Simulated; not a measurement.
A periodic model of amorphous In₂₄Sb₈Te₁₆:

```
CELL_PARAMETERS angstrom
     12.54043    -0.81258     1.02349
     -0.81258    11.47217     0.68841
      1.02349     0.68841     9.95432
ATOMIC_POSITIONS crystal
  In 0.22802 0.68556 0.22863
  In 0.66303 0.41390 0.62593
  In 0.69061 0.96349 0.86216
  In 0.51546 0.46107 0.86747
  In 0.87059 0.20270 0.08979
  In 0.41382 0.91309 0.58421
  In 0.26154 0.57402 0.95383
  In 0.26599 0.24904 0.06371
  In 0.74201 0.47609 0.94294
  In 0.01540 0.92690 0.72852
  In 0.97644 0.95004 0.30160
  In 0.98098 0.67131 0.08886
  In 0.62538 0.82376 0.42884
  In 0.74169 0.67849 0.67279
  In 0.08972 0.33827 0.73148
  In 0.26601 0.02081 0.28489
  In 0.92278 0.22581 0.59075
  In 0.62979 0.39513 0.23260
  In 0.39503 0.31225 0.47761
  In 0.31584 0.62234 0.57803
  In 0.58706 0.67336 0.09958
  In 0.72026 0.12804 0.36839
  In 0.30245 0.10671 0.80193
  In 0.98596 0.57232 0.47883
  Sb 0.17755 0.46187 0.41944
  Sb 0.15627 0.88713 0.07194
  Sb 0.31456 0.39018 0.77113
  Sb 0.45470 0.94883 0.94102
  Sb 0.08669 0.24859 0.30656
  Sb 0.50377 0.13893 0.28972
  Sb 0.50273 0.19220 0.00105
  Sb 0.82105 0.76721 0.92881
  Te 0.50430 0.71878 0.79405
  Te 0.82036 0.37546 0.40045
  Te 0.18474 0.13204 0.54604
  Te 0.03989 0.42792 0.07791
  Te 0.18910 0.78741 0.80906
  Te 0.75242 0.22687 0.85171
  Te 0.54048 0.55209 0.43768
  Te 0.54389 0.16365 0.62949
  Te 0.81779 0.98238 0.57244
  Te 0.13480 0.80578 0.47320
  Te 0.95736 0.54366 0.76925
  Te 0.44372 0.83795 0.22582
  Te 0.84475 0.70350 0.35479
  Te 0.06074 0.11226 0.93520
  Te 0.40443 0.46460 0.15011
  Te 0.77461 0.93551 0.14551
```

Computed with PBE-D3(BJ), scalar-relativistic without spin-orbit coupling, PAW (unnamed code default set, large-core Te) (plane waves to 420 eV). Neutral PBE cell, which sets pressure and energy: sampling: a 2×2×2 Γ-centred mesh; Fermi-Dirac width 0.05 eV; no spin polarisation.

The cell was made by melting and quenching with the CHGNet potential and then relaxed with DFT. The hot cell started wider than the set density and was brought back towards it in steps. It is the lowest in DFT energy of 3 quenches. It is a model cell: composition and starting density were chosen by hand, and all elements were melted together. The geometry includes D3(BJ) dispersion. Its density started from a set value of 6.30 and ended at 6.81 g/cm³. Cooling (nominally 53 K/ps over its main leg) ran many orders faster than in experiment, which tends to leave more defects and strain. Values belong to this one cell and scatter from quench to quench. Volume and shape were free in the relaxation.

Q: Give the pressure, the energy against reference phases and the spacing of the highest filled and lowest empty levels.

A: 
| Property | Value |
|---|---|
| Pressure on a 2×2×2 Γ-centred mesh | 0.54 GPa |
| Largest force and stress component on that mesh (the relaxation ran on one k-point at (1/4, 1/4, 1/4)) | 0.36 eV/Å and 0.8 GPa |
| Energy relative to InTe (Fm-3m) + zinc-blende InSb (lowest mix at this level among the phases computed, not always the ambient ones) | 0.139 eV/atom |
| Gap on a 2×2×2 Γ-centred mesh (PBE) | none: the highest filled and lowest empty bands overlap by 0.09 eV, at different k-points |

Q: At PBE and the zone centre, how localised are the states just below and above the Fermi level (participation number: the atoms over which a state spreads)?

A: The highest filled state is spread over 32.7 atoms' worth, largest on Te43, with weights by element (charge in smoothed Voronoi cells) Te 0.41, In 0.41, Sb 0.18. The lowest empty state is spread over 33.5 atoms' worth, largest on Sb32, with weights by element (charge in smoothed Voronoi cells) In 0.44, Te 0.34, Sb 0.22.

On the 2×2×2 mesh the levels at the Fermi energy are partly filled, while a run at the zone centre alone leaves a spacing of 0.26 eV. A closed spacing in one fast-quenched cell at PBE doesn't show the material to be a metal.

Bonds are counted up to In-In 3.41 Å, In-Sb 3.38 Å, In-Te 3.46 Å, Sb-Sb 3.22 Å, Sb-Te 3.40 Å, Te-Te 3.31 Å.
